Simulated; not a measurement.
Base system: La₂O₃ (space group P-3m1, No. 164; a = 3.906 Å, c = 6.039 Å).

Method: PBEsol, PAW, cutoff 420 eV, without spin-orbit coupling, earlier PAW set.

For the base:

Smallest direct gap: 3.86 eV
Band gap: 3.77 eV
Shortest interatomic distance: 2.349 Å
Gap character: indirect, from a point on the H–A line near H → K

Perturbation: cell and atoms relaxed at a pressure of 7 GPa.

Task: How does this affect the smallest direct gap, band gap, shortest interatomic distance and gap character?

Result: The smallest direct gap drops by 0.015 eV, from 3.86 eV to 3.85 eV; the band gap shrinks by 0.02 eV to 3.75 eV; the shortest interatomic distance falls by 0.023 Å, from 2.349 Å to 2.326 Å; the gap character stays indirect, from a point on the H–A line near H → K.

Load acts through the strain it causes; cell and atoms are relaxed under it. Whether these cells are dynamically stable was not tested. No other phases were tried under pressure.
